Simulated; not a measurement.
Base system: AlRu in the CsCl type structure (space group Pm-3m, No. 221; a = 2.983 Å).

Structures relaxed with DFT with r2SCAN, PAW potentials and a 500 eV plane-wave cutoff, without spin-orbit coupling.

Base:

Simulated powder pattern, Cu Kα1, λ = 1.54056 Å (kinematic, ideal powder, no thermal factors, no anomalous dispersion; the 10 strongest lines at most, above 2 %, up to 2θ = 90°):

```
2θ (°)  I/Imax (%)    hkl
------  ----------  -----
29.93           47  (100)
42.84          100  (110)
53.14           12  (111)
62.20           16  (200)
70.55           15  (210)
78.49           32  (211)
```

Perturbation: an isotropic linear strain of +3.84 %; the atoms relax in the strained cell.

After the change:

Simulated powder pattern, Cu Kα1, λ = 1.54056 Å (kinematic, ideal powder, no thermal factors, no anomalous dispersion; the 10 strongest lines at most, above 2 %, up to 2θ = 90°):

```tsv
2θ (°)	d (Å)	I/Imax (%)	hkl
28.80	3.097	46	(100)
41.19	2.190	100	(110)
51.03	1.788	12	(111)
59.66	1.549	16	(200)
67.58	1.385	15	(210)
75.07	1.264	32	(211)
89.41	1.095	11	(220)
```

The indices refer to the base's conventional cell; one index is shown for lines that coincide.

Stability against distortions was not tested. The final runs are not spin-polarised.
